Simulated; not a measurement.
## Spinel LiMn₂O₄

Level of theory: PBEsol (PAW).

Run with plane-wave cutoff 500 eV, 8×8×8 k mesh, Fermi–Dirac smearing 0.05 eV, spin-polarised with parallel moments, scalar-relativistic PAW data made under PBE.

Cell: relaxed at this level.

```
Quantity                                                Value
-----------------------------------------------  ------------
volume per atom                                  9.30 Å³/atom
magnetic moment (largest site, within a sphere)       2.09 μB
lattice constant a                                    8.044 Å
```

Note: the magnetic order was assumed, not searched for or taken from measurement; the formula asks for a mixed valence, which symmetry can spread over equal sites; charge order can open a gap; the relaxation could not lower the start's symmetry, so the cell can be a saddle point above a distorted one; the run ended in a low-spin state (10 μB per cell of four Mn, as for low-spin Mn³⁺ beside Mn⁴⁺), whereas the Mn³⁺ of the real material is high-spin, which makes for larger moments and a larger cell; the volume here lies 7 % below that of the published cell.

Moments are spin moments.

Static lattice: no zero-point or thermal effects.
